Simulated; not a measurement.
A structure of Ir 8H (hchhhhhc) (a stacking that need not occur in nature) off equilibrium:

```
CELL_PARAMETERS angstrom
      2.73769     0.00000     0.00000
     -1.36884     2.37091     0.00000
      0.00000     0.00000    17.88250
ATOMIC_POSITIONS crystal
  Ir 0.00000 0.00000 0.00000
  Ir 0.66667 0.33333 0.12500
  Ir 0.33333 0.66666 0.25000
  Ir 0.66667 0.33333 0.37500
  Ir 0.33333 0.66666 0.50000
  Ir 0.66667 0.33333 0.62500
  Ir 0.33333 0.66666 0.75000
  Ir 0.66667 0.33333 0.87500
```

These are PBE (plane waves to 420 eV, PAW) values and carry that method's errors. No spin–orbit coupling. Its k-point mesh 27×27×6, Fermi–Dirac width 0.1 eV.

Task: What forces act on the atoms (eV/Å, in the order given), and what is the pressure?

Result: 
```
atom     Fx     Fy      Fz
----  -----  -----  ------
Ir1   0.000  0.000   0.000
Ir2   0.000  0.000   0.123
Ir3   0.000  0.000  -0.199
Ir4   0.000  0.000   0.138
Ir5   0.000  0.000   0.000
Ir6   0.000  0.000  -0.138
Ir7   0.000  0.000   0.199
Ir8   0.000  0.000  -0.123
```

Pressure: 1.20 GPa.
